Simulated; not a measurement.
The reference is Cs in the bcc (W type) structure (space group Im-3m, No. 229; a = 6.161 Å; relaxed with 0.1 eV smearing). Axes: x, y, z lie along the cube axes.

All numbers come from Kohn–Sham DFT with the PBE functional, run with PAW and 420 eV plane waves, without spin-orbit coupling.

For the base:

```
Property             Value
---------------  ---------
Volume per atom  116.94 Å³
```

Modification: compressive biaxial strain of 2.08 % in the plane normal to [111], as in epitaxy on a mismatched substrate; the out-of-plane cell vector and the atoms relax.

Question: Predict the new energy relative to the base.

Answer: The energy grows by 1.4 meV/atom.

Question: What happens to the volume per atom?

Answer: The volume per atom decreases by 3.65 Å³, from 116.94 Å³ to 113.29 Å³.

No phonon test of stability was made. The final runs are not spin-polarised.
